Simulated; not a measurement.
Consider CsPbCl3 in the cubic perovskite structure (space group Pm-3m, No. 221; a = 5.7357 Å). Axes: x, y, z lie along the cube axes.

The change: compressive biaxial strain of 0.56 % in the plane normal to [001], as in epitaxy on a mismatched substrate; the out-of-plane cell vector and the atoms relax.

Levels (PAW, earlier PAW set): PBE (420 eV, no spin-orbit coupling); r2SCAN (500 eV, no spin-orbit coupling); HSE06 (420 eV, spin-orbit coupling left out); PBE+SOC (420 eV, with spin-orbit coupling).

One geometry, relaxed with PBE, under each level:

| level | band gap | lowest conduction level above the VBM at special points | electron mass | hole mass | pressure |
|---|---|---|---|---|---|
| PBE | 2.15 eV | A 2.15 eV; R 2.67 eV; M 2.70 eV; Z 3.12 eV | 0.12 mₑ out of plane, 0.91 mₑ in plane (at A) | 0.22 mₑ out of plane, 0.21 mₑ in plane (at A) | 0.21 GPa |
| r2SCAN | ? | ? | – | – | ? |
| HSE06 | 2.86 eV | A 2.86 eV; R 3.41 eV; M 3.44 eV; Γ 4.39 eV | – | – | – |
| PBE+SOC | 0.95 eV | A 0.95 eV; R 1.82 eV; M 1.81 eV; Z 2.72 eV | 0.18 mₑ (at A) | 0.18 mₑ out of plane, 0.17 mₑ in plane (at A) | 0.13 GPa |

Task: Give the withheld r2SCAN results.

Result: 
- r2SCAN, band gap: 2.53 eV
- r2SCAN, lowest conduction level above the VBM at special points: A 2.53 eV; R 3.06 eV; M 3.10 eV; Z 3.52 eV
- r2SCAN, pressure: -0.55 GPa

Single points use the geometry relaxed with PBE. Their cutoffs differ, which shifts pressures a little. HSE06 gaps are upper bounds (no full band path). The spin-orbit shifts are approximate. With Pb present, leaving out spin-orbit coupling can change the band edges. Masses are band curvatures over ±0.01 Å⁻¹ around the edge. No phonon test of stability was made. Many cubic perovskites are stable only at high temperature; tilts and polar distortions were not tested. This is not the structure that CsPbCl3 has at room temperature and ambient pressure. Labels are those of the standard path for the cell's own space group.
